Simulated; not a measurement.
# hexagonal La2O3 (0 0 1) on zinc-blende GaAs (1 1 1) (film strained to the substrate, faces as cut)

A periodic stack without vacuum, hexagonal La2O3 (0 0 1) on zinc-blende GaAs (1 1 1) (film strained to the substrate, faces as cut): substrate slab As4Ga4, film La4O4, surface cells [[-1, 1], [-1, 0]] and [[0, -1], [1, 0]], film strained by +3.1 and +3.1 %, faces Ga/As and La/La as cut (like faces can put a slab off its formula).

The start was prepared with a machine-learned potential, and the result is one local minimum, with the in-plane cell held and forces under 0.04 eV/Å; the film can end far from its bulk form.

The numbers are results of PBE (plane waves to 420 eV, PAW), not measurements. Scalar-relativistic, without spin–orbit coupling; the runs are not spin-polarised; PBE gaps are too small against experiment. Its k-point mesh 7×7×1, Fermi–Dirac width 0.05 eV.

- interface area = 14.3 Å²
- period = 24.19 Å
- gaps between the outermost planes at the two interfaces = 2.11 and 2.21 Å
- Ga–La contacts across the interfaces within 1.22 times the sum of covalent radii = 6, mean 3.52 Å
- As–La contacts across the interfaces within 1.22 times the sum of covalent radii = 4, mean 3.16 Å
- two interfaces = unlike, so that offsets are their mean

```
CELL_PARAMETERS angstrom
      4.06278     0.00029     0.01142
      2.03145     3.51750    -0.11038
      0.24163     0.64559    24.18730
ATOMIC_POSITIONS crystal
  As 0.38137 0.05533 0.08321
  As 0.69584 0.39667 0.21940
  As 0.01411 0.73686 0.35582
  As 0.33399 0.07541 0.49531
  Ga 0.05398 0.71931 0.04264
  Ga 0.36597 0.06175 0.18531
  Ga 0.68420 0.40199 0.32180
  Ga 0.00436 0.74045 0.45806
  La 0.31235 0.08356 0.70087
  La 0.65883 0.41235 0.58244
  O  0.98493 0.74780 0.63522
  La 0.40755 0.03999 0.95126
  La 0.64090 0.41926 0.82632
  O  0.92238 0.77421 0.88695
  O  0.29808 0.08994 0.79963
  O  0.64343 0.41808 0.72563
```
